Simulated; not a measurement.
# Response to strain in Al

The parent structure is Al in the fcc (Cu type) structure (space group Fm-3m, No. 225; relaxed with 0.1 eV smearing).

```
Al
1.0
    0.00000     2.02038     2.02038
    2.02038     0.00000     2.02038
    2.02038     2.02038     0.00000
Al
1
Direct
  0.00000   0.00000   0.00000
```

Cartesian axes are those of the cell as printed.

Strains are applied to the cell and any free atomic positions relax.

Method: PBE (plane waves to 420 eV, PAW, scalar-relativistic without spin-orbit coupling), earlier PAW set.

Candidates:
(a) tensor shear ε_xy = +0.61 %
(b) tensor shear ε_xz = +2.81 %
(c) isotropic strain −0.62 %

Notes on the quantities. energy relative to the base: free energy F.

Order them by energy relative to the base, highest first.

(b) tensor shear ε_xz = +2.81 % (+5.3 meV/atom), (c) isotropic strain −0.62 % (+1.4 meV/atom), (a) tensor shear ε_xy = +0.61 % (+0.2 meV/atom)

Whether these cells are dynamically stable was not tested.

The program is a code for electronic structure.
